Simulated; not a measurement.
Take V₂O₃ in the corundum structure (space group R-3c, No. 167; a = 4.775 Å, c = 14.234 Å (hexagonal axes); ferromagnetic) as the base. Axes: x lies along a and z along c of the hexagonal cell.

Level of theory: PBEsol (PAW; 420 eV plane waves; no spin-orbit coupling), earlier PAW set.

Strains are applied to the cell and any free atomic positions relax; under biaxial strain the out-of-plane vector relaxes too.

One change was made to it. Results:

```json
[
 {"quantity": "pressure (mean of the normal stresses, compression positive)", "base": "0.0 GPa", "after": "12.7 GPa"},
 {"quantity": "energy relative to the base (free energy F)", "base": "0 meV/atom", "after": "+22 meV/atom"}
]
```

Name the change that was made.
A. biaxial strain +0.87 %, plane normal [001], relaxed out of plane
B. isotropic strain −1.84 %
C. uniaxial strain ε_zz = −4.10 %

C, uniaxial strain ε_zz = −4.10 %. For comparison, the energy relative to the base in the other runs: isotropic strain −1.84 % gives +24 meV/atom; biaxial strain +0.87 %, plane normal [001], relaxed out of plane gives +1.4 meV/atom.

The magnetic state is the one reached from the starting moments; the real material's order can differ, and small cells can't hold many antiferromagnetic ones. Without a gap, meshes like the base's 12×12×12 leave anisotropic stresses uncertain by several tenths of a GPa, and small strain energies with them. Stability against distortions was not tested. No Hubbard U is applied, and correlation can decide whether such a compound is a metal. The base started in C2/c and relaxed to R-3c at this level.
